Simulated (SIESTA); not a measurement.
Worked example: self-consistent single point of VAs₂ (C2/m, 6 atoms in the cell) in SIESTA.

Method of the run: GGA PBEsol, numerical atomic orbitals TZP, PseudoDojo PBEsol standard norm-conserving potentials (rewritten from UPF to PSML) (SIESTA 5.4.2).

The change in words: lattice scaled by 0.98. Reference geometry:
```
VAs2
1.0
    4.57203    -1.66213     0.00000
    4.57203     1.66213     0.00000
   -3.77514     0.00000     6.55013
V As
2 4
Cartesian
  4.68962   0.00000   5.27548
  0.67930   0.00000   1.27466
  2.06851   0.00000   5.86545
  3.30041   0.00000   0.68469
 -0.66958   0.00000   3.50321
  6.03850   0.00000   3.04693
```

Reference input (self-consistent single point, DFT, GGA PBEsol, numerical atomic orbitals TZP, PseudoDojo PBEsol standard norm-conserving potentials (rewritten from UPF to PSML)): XC.functional = GGA; XC.authors = PBEsol; potentials = PseudoDojo PBEsol standard; PAO.BasisSize = TZP; PAO.EnergyShift = 0.01 Ry; MeshCutoff = 350 Ry; kgrid.MonkhorstPack = 5 5 3; OccupationFunction = MP; OccupationMPOrder = 0; ElectronicTemperature = 2320.9 K; MaxSCFIterations = 150; SCF.Mixer.Method = Pulay. This run's input differs from it in these lines:

```diff
@@ -12,5 +12,5 @@
 %block LatticeVectors
-     4.572031000   -1.662132000    0.000000000
-     4.572031000    1.662132000    0.000000000
-    -3.775140000    0.000000000    6.550133000
+     4.480590000   -1.628889000    0.000000000
+     4.480590000    1.628889000    0.000000000
+    -3.699637000    0.000000000    6.419130000
 %endblock LatticeVectors
@@ -18,8 +18,8 @@
 %block AtomicCoordinatesAndAtomicSpecies
-     4.689617937    0.000000000    5.275477118  1
-     0.679304063    0.000000000    1.274655882  1
-     2.068513371    0.000000000    5.865447598  2
-     3.300408629   -0.000000000    0.684685402  2
-    -0.669577456    0.000000000    3.503207632  2
-     6.038499456    0.000000000    3.046925368  2
+     4.595825097    0.000000000    5.169967302  1
+     0.665717903    0.000000000    1.249162698  1
+     2.027142829   -0.000000000    5.748138341  2
+     3.234400171    0.000000000    0.670991659  2
+    -0.656185912    0.000000000    3.433143298  2
+     5.917728912    0.000000000    2.985986702  2
 %endblock AtomicCoordinatesAndAtomicSpecies
```

Output (repeated stretches shortened):

```
        iscf     Eharris(eV)        E_KS(eV)     FreeEng(eV)     dDmax    Ef(eV) dHmax(eV)
   scf:    1   -15508.451720   -15534.434827   -15534.447002  1.271119 -3.569340  9.883087
   scf:    2   -15523.528410   -15535.677728   -15535.702638  0.270721 -4.686303  6.432105
   scf:    3   -15539.044219   -15539.303167   -15539.320126  0.142231 -4.216023  1.802143
   scf:    4   -15539.618627   -15539.481376   -15539.498613  0.034711 -4.326014  1.004350
   scf:    5   -15539.588746   -15539.547309   -15539.564951  0.043561 -4.440487  0.169202
   [... 5 lines left out ...]
   scf:   11   -15539.549514   -15539.549515   -15539.567112  0.000056 -4.439426  0.000810
   scf:   12   -15539.549515   -15539.549515   -15539.567112  0.000015 -4.439418  0.000239
   scf:   13   -15539.549514   -15539.549514   -15539.567112  0.000011 -4.439410  0.000110
   scf:   14   -15539.549514   -15539.549514   -15539.567112  0.000004 -4.439405  0.000065
SCF Convergence by DM+H criterion
max |DM_out - DM_in|         :     0.0000043145
max |H_out - H_in|      (eV) :     0.0000650075
SCF cycle converged after 14 iterations

Using DM_out to compute the final energy and forces

siesta: E_KS(eV) =           -15539.5495

siesta: E_KS - E_eggbox =    -15539.5495

siesta: Atomic forces (eV/Ang):
     1    0.019429    0.000000    0.185937
     2   -0.019429    0.000000   -0.185937
     3    0.209698   -0.000000   -0.408941
     4   -0.209699    0.000000    0.408941
     5   -0.000644   -0.000000    0.112852
     6    0.000644    0.000000   -0.112852
   Tot    0.000000    0.000000   -0.000000
   Max    0.408941
   Res    0.169605    sqrt( Sum f_i^2 / 3N )
   Max    0.408941    constrained

   [... lines left out ...]
siesta: FreeEng =    -15539.567112
siesta: Cell volume =         93.698548 Ang**3
siesta:          27.25316449         35.62804152  kBar
   [... lines left out ...]

              2.008   0.112   0.060   0.088   0.087   0.108

mulliken: Qtot =       86.000

Mulliken Atomic Populations:
Atom #   charge [q] valence [e]  Species
     1     0.903505   12.096495  V
     2     0.903505   12.096495  V
     3    -0.647658   15.647658  As
     4    -0.647658   15.647658  As
     5    -0.255847   15.255847  As
     6    -0.255847   15.255847  As
 Total    -0.000000
```

The run converged in 14 iterations. Against the reference run the free energy drops by 11.8 meV/atom, the pressure goes from -6.04 to 2.73 GPa, the largest force goes from 0.265 to 0.460 eV/Å and the spacing between the highest filled and lowest empty level on the mesh goes from 0.104 to 0.114 eV. That spacing is no band gap: VAs₂ is a semimetal, and the coarse 5 × 5 × 3 mesh misses the places where its bands overlap in energy.

The starting cell comes from a database of computed structures (which also holds hypothetical and non-ambient phases and stackings), without a prior relaxation at this level. Its lattice was rescaled by a random factor within 2.5 % of one. For this run, on top of that: lattice scaled by 0.98. Spin polarisation is off, so a magnetic state, if there is one, cannot be reached. Values carry the incompleteness of an atom-centred basis.

Cost on one core of a shared machine: roughly 90 s.
